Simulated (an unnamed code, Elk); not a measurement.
An unnamed-code input for a self-consistent single point of Bi3Au (Pm-3m, 4 atoms in the cell) (DFT, PBEsol, plane waves, PAW files made with PBE):

Unnamed-code input:
```yaml
crystal:
  lattice:
    - [4.826410, 0.000000, 0.000000]
    - [0.000000, 4.826410, 0.000000]
    - [0.000000, 0.000000, 4.826410]
  atoms:
    - { symbol: Bi, position: [0.000000, 0.500000, 0.500000] }
    - { symbol: Bi, position: [0.500000, 0.000000, 0.500000] }
    - { symbol: Bi, position: [0.500000, 0.500000, 0.000000] }
    - { symbol: Au, position: [0.000000, 0.000000, 0.000000] }
kpoints:
  mp_grid: { grid: [5, 5, 5] }
hamiltonian:
  xc: pbesol
  pseudopotentials: { paw: { folder: ./paw }, kind: paw }
scf:
  occupations: { method: fermi_dirac, width: 0.1 }
output:
  forces: true
  eigenvalues: true
  stress: true
```

Task: Write the same calculation as an input for Elk.

Result: One input for the energy, eigenvalues and forces (others would do too); the stress takes a further Elk run with task 440:

```
tasks
  0

xctype
  22

tforce
  .true.

rgkmax
  8.0

gmaxvr
  18.0

lmaxapw
  10

lmaxo
  8

nxlo
  2

lorbcnd
  .true.

lradstp
  2

nrmtscf
  2.0

lmaxi
  4

swidth
  0.00367493

maxscl
  100

avec
    9.1205930652    0.0000000000    0.0000000000
    0.0000000000    9.1205930652    0.0000000000
    0.0000000000    0.0000000000    9.1205930652

atoms
  2
  'Bi.in'
  3
  0.0000000000  0.5000000000  0.5000000000    0.0 0.0 0.0
  0.5000000000  0.0000000000  0.5000000000    0.0 0.0 0.0
  0.5000000000  0.5000000000  0.0000000000    0.0 0.0 0.0
  'Au.in'
  1
  0.0000000000  0.0000000000  0.0000000000    0.0 0.0 0.0

ngridk
  5 5 5
```

Basis, cutoffs, solver keys and any potentials are the target program's own. This input uses DFT, PBEsol, all-electron FP-LAPW, Elk's shipped species files, APW+lo basis with extra local orbitals.

The starting cell comes from a database of computed structures (which also holds hypothetical and non-ambient phases and stackings), without a prior relaxation at this level.
